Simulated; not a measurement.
# A computed series for YN: element substitutions

The parent structure is YN in the rock salt structure (space group Fm-3m, No. 225).

```
CELL_PARAMETERS angstrom
      0.00000     2.45292     2.45292
      2.45292     0.00000     2.45292
      2.45292     2.45292     0.00000
ATOMIC_POSITIONS crystal
  N  0.00000 0.00000 0.00000
  Y  0.50000 0.50000 0.50000
```

Each row replaces one element on all its sites; cell and atoms are relaxed.

Calculations: plane-wave PAW DFT at the PBE level (unnamed code 420 eV), scalar-relativistic without spin-orbit coupling.

Candidates:
(a) N → B
(b) Y → Zr
(c) Y → Ta

Before the change:

```
Item               Result
---------------  --------
Volume per atom  14.76 Å³
```

### Question
Order them by volume per atom, lowest first.

### Answer
(c) Y → Ta (10.77 Å³), (b) Y → Zr (12.13 Å³), (a) N → B (19.13 Å³)

No phonon test of stability was made. As relaxed here, YB is a hypothetical phase, not in the database extracts checked. The final runs are not spin-polarised. An odd electron count without spin: ZrN. This is not the structure that TaN has at room temperature and ambient pressure.
